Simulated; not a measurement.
## MgO, thickness series

Base system: MgO in the rock salt structure (space group Fm-3m, No. 225; a = 4.2537 Å). Axes: x, y, z lie along the cube axes.

Free-standing slabs (2 atom(s) a layer) normal to the z axis with 15 Å of vacuum; in-plane cell held at bulk.

Calculations: unnamed code, PBE, PAW, cutoff 420 eV, no SOC.

Candidates:
(a) 7 layers
(b) 1 layer
(c) 5 layers

For the base:

| Property | Result |
|---|---|
| Band gap | 4.46 eV |

Q: Order them by band gap, lowest first.

A: (b) 1 layer (2.53 eV), (c) 5 layers (3.57 eV), (a) 7 layers (3.63 eV)

Whether these cells are dynamically stable was not tested.
